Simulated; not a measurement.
Cl on the 1x1 (111) surface of fcc Pt, one in a 1x1 cell, energies for each (6.8 Å²). Energies are against ½ Cl2(g), without zero-point or thermal terms; each row is named by its start.

Method: PBE (plane waves to 420 eV, PAW).

Set-up: 5 atoms, 6.9 Å thick at the start under the adsorbate (thin: gaps and levels are the slab's own); mesh 12x12x1; 0.1 eV smearing; dipole correction on; 2 atoms held, the rest relaxed; each run with such symmetry as its start has; no spin, no spin-orbit, no U, no dispersion correction.

A negative adsorption energy means that the adsorbate is more stable on the surface than in its reference. Heights count from the host atoms within 0.3 Å of the top one. In the bridge run the whole top Pt layer slid sideways by about 0.8 Å together with the Cl, out of its fcc stacking: the Cl still bridges two Pt atoms, but its energy isn't that of a bridge site on the intact surface.

| starting site | E_ads (eV) | height (Å) | nearest host atom (Å) | bonded to | Δ work function (eV) | lateral drift (Å) |
|---|---|---|---|---|---|---|
| top Pt | -0.19 | 2.31 | Pt 2.31 | Pt | -0.38 | 0.0 |
| hollow Pt-Pt-Pt over Pt at depth 2.3 Å | 0.44 | 2.45 | Pt 2.93 | 3 Pt | 0.57 | 0.0 |
| hollow Pt-Pt-Pt over Pt at depth 4.6 Å | 0.43 | 2.36 | Pt 2.86 | 3 Pt | 0.39 | 0.0 |
| bridge Pt-Pt (span 2.8 Å) | 0.29 | 2.17 | Pt 2.58 | 2 Pt | -0.05 | 0.8 |
